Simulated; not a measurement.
GaN under load (space group P6_3mc), the program with PBEsol with spin-orbit coupling, rigid bands. Condition of this run: biaxial stress xx = yy = -1 GPa (compression positive) (the target of the relaxation). Band gap 1.86 eV, N_c = 1.79e18 cm⁻³ and N_v = 9.86e19 cm⁻³ at 300 K, conductivity masses along z (a = (3.19, 0.00, 0.00) Å; b = (-1.60, 2.76, 0.00) Å; c = (0.00, 0.00, 5.18) Å) of 0.167 mₑ (electrons) and 1.63 mₑ (holes). Take k_BT = 0.02585 eV.

Q: What thermal injection velocity √(2k_BT/πm) limits a ballistic channel along the direction named?

A: 1.32e7 cm/s for electrons and 4.21e6 cm/s for holes, a ratio of √(m_h/m_e) = 3.12, for dilute carriers.

Q: Find the intrinsic carrier density and the intrinsic Fermi level.

A: n_i = √(N_c N_v) exp(−E_g/2k_BT) = 1.33e19 × exp(−35.97) = 3.2e3 cm⁻³. The level lies (k_BT/2) ln(N_v/N_c) = 52 meV from mid-gap (positive towards the conduction band). Each 0.1 eV added to the gap lowers n_i by a factor of 6.9.

Q: A film of it is 5 nm thick, with its normal along the direction named. Estimate the confinement energies in an infinite well.

A: ħ²π²/(2m t²) = 0.376 eV·nm²/(m/mₑ × t²) gives 90.1 meV for electrons and 9.23 meV for holes, so the gap would widen to about 1.96 eV. Finite barriers and nonparabolic bands lower this, and with several valleys or bands the heaviest mass along the normal sets the lowest level, not this average.

Rigid bands with the computed gap; masses take one relaxation time for all states.
